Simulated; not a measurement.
**(HgS)7/(CuBr)7 zinc blende (110) superlattice on Ge (HgS held in this type, which need not be the stable form) (the substrate's cell is 0.3 % off cubic on its mesh, so the two in-plane strains differ)**

A (110) superlattice of 7 layers of HgS and 7 of CuBr (both in the zinc blende type), in-plane lattice that of Ge; the cell holds Hg7S7Cu7Br7 (HgS held in this type, which need not be the stable form); the substrate's cell, relaxed on its own mesh, departs from cubic by 0.3 %.

All values below come from PBE (plane waves to 420 eV, PAW). No spin–orbit coupling; with elements this heavy it can move edges by tenths of an eV. Its k-point mesh 8×6×1, Fermi–Dirac width 0.01 eV.

- period = 29.61 Å
- in-plane lattice vector = 4.078 Å
- strain of bulk HgS held on this lattice, in plane and along the normal = -3.76 and -4.02 %, then +3.86 %
- strain of bulk CuBr held on this lattice, in plane and along the normal = +0.77 and +0.49 %, then -0.61 %
- PBE gap of the superlattice over the mesh and listed points off it = under 0.05 eV, a closing that PBE's small gaps can cause

```xyz
28
Lattice="4.0776 0.0000 0.0000 0.0000 5.7506 0.0000 0.0000 0.0000 29.6147" Properties=species:S:1:pos:R:3 pbc="T T T"
Hg     0.0000     0.1696     0.3243
S      2.0388     1.5804    -0.2008
Hg     2.0388     2.7677     2.0709
S      0.0000     4.3359     2.2463
Hg     0.0000    -0.0511     4.4452
S      2.0388     1.5055     4.3497
Hg     2.0388     2.7626     6.5906
S      0.0000     4.3351     6.5906
Hg     0.0000    -0.0511     8.7360
S      2.0388     1.5055     8.8314
Hg     2.0388     2.7677    11.1102
S      0.0000     4.3359    10.9348
Hg     0.0000     0.1696    12.8568
S      2.0388     1.5804    13.3819
Cu     2.0388     2.8049    15.2132
Br     0.0000     4.2425    15.4294
Cu     0.0000    -0.0031    17.3636
Br     2.0388     1.4160    17.3649
Cu     2.0388     2.8698    19.3667
Br     0.0000     4.2905    19.3955
Cu     0.0000     0.0058    21.3979
Br     2.0388     1.4211    21.3979
Cu     2.0388     2.8698    23.4291
Br     0.0000     4.2905    23.4004
Cu     0.0000    -0.0031    25.4322
Br     2.0388     1.4160    25.4309
Cu     2.0388     2.8049    27.5826
Br     0.0000     4.2425    27.3664
```
